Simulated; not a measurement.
**SnO: response to strain**

Base system: SnO in the litharge type structure (space group P4/nmm, No. 129; layered, stacked along the Cartesian z axis).

```xyz
4
Lattice="3.7701 0.0000 0.0000 0.0000 3.7701 0.0000 0.0000 0.0000 4.5599" Properties=species:S:1:pos:R:3 pbc="T T T"
Sn     1.8850     0.0000     1.1558
Sn     0.0000     1.8850     3.4040
O      0.0000     0.0000     0.0000
O      1.8850     1.8850     0.0000
```

Strains are applied to the cell and any free atomic positions relax.

Level of theory: PBEsol-D3(BJ) (plane waves to 420 eV, PAW, without spin-orbit coupling).

Notes on the quantities. energy relative to the base: free energy F.

| isotropic strain (%) | energy relative to the base (meV/atom) |
|---|---|
| -4.29 | 57.7 |
| -1.78 | 8.4 |
| 0 | 0.0 |
| 0.27 | ? |
| 4.54 | 47.2 |

Problem. Fit ΔE = Aε² + Bε³ (ε in %) to the rows shown and predict the withheld row.

Solution. Least squares on the printed values gives A = 2.72 and B = -0.095 meV/atom (largest residual 0.8 meV/atom); this predicts 0.2 meV/atom, and the run gives 0.2 meV/atom, in agreement.

No phonon test of stability was made. The final runs are not spin-polarised.

The program is an electronic-structure code.
